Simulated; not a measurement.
Take BaP₃ (space group C2/m, No. 12; a = 11.7557 Å, b = 7.7030 Å, c = 4.7865 Å, α = 90.00°, β = 112.43°, γ = 90.00°; a cell from a computed database, its experimental status unchecked) as the base.

Method: r2SCAN, PAW, cutoff 500 eV, without spin-orbit coupling, earlier PAW set.

For the base:

- Pressure: 0.00 GPa

It is then changed as follows: the cell is scaled by 1.0133 in all directions, atoms relaxed at fixed cell.

Question: What happens to the pressure and energy relative to the base?

Answer: The pressure (mean of the normal stresses, compression positive) goes from zero to -1.68 GPa; the energy increases by 5.5 meV/atom.

The cells carry an imposed strain or load. No phonon test of stability was made.
